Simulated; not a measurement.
## ZnSe, response to strain

Take ZnSe in the zinc blende structure (space group F-43m, No. 216; a = 5.733 Å) as the base. Axes: x, y, z lie along the cube axes.

Strains are applied to the cell and any free atomic positions relax.

Computed with Kohn–Sham DFT with the PBE functional, run with PAW and 420 eV plane waves, no SOC.

Notes on the quantities. energy relative to the base: free energy F.

| uniaxial strain ε_zz (%) | energy relative to the base (meV/atom) |
|---|---|
| 0 | 0.0 |
| 0.5 | 0.2 |
| 1 | 0.6 |
| 1.5 | 1.3 |
| 2 | 2.3 |
| 2.5 | ? |
| 3 | 5.2 |

**Question.** Fit ΔE = Aε² + Bε³ (ε in %) to the rows shown and predict the withheld row.

**Answer.** Least squares on the printed values gives A = 0.582 and B = -0.0015 meV/atom (largest residual 0.1 meV/atom); this predicts 3.6 meV/atom, and the run gives 3.6 meV/atom, in agreement.

Stability against distortions was not tested.
